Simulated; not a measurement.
## C: pressure series

Consider C in the diamond structure (space group Fd-3m, No. 227).

```
C
1.0
    0.00000     1.78014     1.78014
    1.78014     0.00000     1.78014
    1.78014     1.78014     0.00000
C
2
Direct
  0.00000   0.00000   0.00000
  0.25000   0.25000   0.25000
```

Cell and atoms are relaxed at each pressure.

Computed with r2SCAN (PAW; 500 eV plane waves; without spin-orbit coupling).

```json
[
 {"change": "base", "shortest interatomic distance": "1.542 Å", "electron mass": "1.8 mₑ along k, 0.28 mₑ across (off the special points)", "band gap": "4.36 eV"},
 {"change": "pressure −2 GPa", "shortest interatomic distance": "1.544 Å", "electron mass": "1.6 mₑ along k, 0.27 mₑ across (off the special points)", "band gap": "4.35 eV"},
 {"change": "pressure −1 GPa", "shortest interatomic distance": "1.543 Å", "electron mass": "1.4 mₑ along k, 0.27 mₑ across (off the special points)", "band gap": "4.36 eV"},
 {"change": "pressure 0.9 GPa", "shortest interatomic distance": "1.541 Å", "electron mass": "1.6 mₑ along k, 0.27 mₑ across (off the special points)", "band gap": "4.37 eV"},
 {"change": "pressure 2.1 GPa", "shortest interatomic distance": "1.539 Å", "electron mass": "1.6 mₑ along k, 0.27 mₑ across (off the special points)", "band gap": "4.37 eV"},
 {"change": "pressure 4.5 GPa", "shortest interatomic distance": "1.537 Å", "electron mass": "1.6 mₑ along k, 0.27 mₑ across (off the special points)", "band gap": "4.39 eV"},
 {"change": "pressure 9 GPa", "shortest interatomic distance": "1.532 Å", "electron mass": "1.4 mₑ along k, 0.27 mₑ across (off the special points)", "band gap": "4.41 eV"},
 {"change": "pressure 15 GPa", "shortest interatomic distance": "1.526 Å", "electron mass": "1.6 mₑ along k, 0.27 mₑ across (off the special points)", "band gap": "4.44 eV"},
 {"change": "pressure 22.5 GPa", "shortest interatomic distance": "1.518 Å", "electron mass": "1.6 mₑ along k, 0.27 mₑ across (off the special points)", "band gap": "4.47 eV"},
 {"change": "pressure 30 GPa", "shortest interatomic distance": "1.511 Å", "electron mass": "1.7 mₑ along k, 0.27 mₑ across (off the special points)", "band gap": "4.51 eV"}
]
```

Load acts through the strain it causes; cell and atoms are relaxed under it. Masses are band curvatures over ±0.01 Å⁻¹ around the edge. Along k means along the line from Γ to the band edge. The mass along k scatters between 1.4 and 1.8 mₑ without a trend: this is numerical noise of the small k-step in a flat direction, not an effect of pressure. No phonon test of stability was made. Competing high-pressure phases were not computed.
